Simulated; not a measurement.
Here is the system, layered hexagonal BN compressed to 18 GPa:

```
BN
1.0
    2.47299     0.00000     0.00000
   -1.23650     2.14167     0.00000
    0.00000     0.00000     5.25426
B N
2 2
Direct
  0.33333   0.66667   0.25000
  0.66667   0.33333   0.75000
  0.33333   0.66667   0.75000
  0.66667   0.33333   0.25000
```

No spin polarisation.

Calculations: PBEsol-D3(BJ), PAW, 420 eV (no SOC). Γ-centred 15×15×5 mesh, Fermi–Dirac width 0.05 eV.

**Question.** Predict the gap character, electron mass, band gap and width of the top valence band.

**Answer.** The gap character is indirect, K–Γ (26 % along) → L–M (57 % along), the electron mass (principal values) is 0.49, 0.85, 1.6 mₑ and the band gap comes out as 3.80 eV. The width of the top valence band is 3.63 eV.

Masses are band curvatures over ±0.01 Å⁻¹ around the edge. No symmetry-breaking start was tried, so stability is untested. At this pressure the layered phase may no longer be the stable one.
